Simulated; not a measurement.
**Response to strain in AlAs**

The reference is AlAs in the wurtzite structure (space group P6_3mc, No. 186; a = 4.0035 Å, c = 6.5808 Å; a model cell, its experimental status unchecked). Axes: x lies along a and z along c of the hexagonal cell.

Strains are applied to the cell and any free atomic positions relax.

Level of theory: PBEsol, PAW, cutoff 420 eV, no spin-orbit coupling.

Problem. Only one of these has a direct gap. Which?
(A) strain tensor (xx, yy, zz, yz, xz, xy) = (+0.80, +0.88, +0.37, +1.24, −0.22, +0.45) %
(B) isotropic strain +3.41 %
(C) strain tensor (xx, yy, zz, yz, xz, xy) = (−1.00, −1.09, −0.66, −0.73, −1.02, +0.92) %
(D) uniaxial strain ε_zz = −0.24 %

Solution. B, isotropic strain +3.41 %. Computed: isotropic strain +3.41 %: direct at Γ; strain tensor (xx, yy, zz, yz, xz, xy) = (+0.80, +0.88, +0.37, +1.24, −0.22, +0.45) %: indirect, Γ → T₂; strain tensor (xx, yy, zz, yz, xz, xy) = (−1.00, −1.09, −0.66, −0.73, −1.02, +0.92) %: indirect, Γ → U₂; uniaxial strain ε_zz = −0.24 %: indirect, Γ → L–M (20 % along)

No phonon test of stability was made. This is not the structure that AlAs has at room temperature and ambient pressure. k-point labels follow each cell's own Brillouin zone.
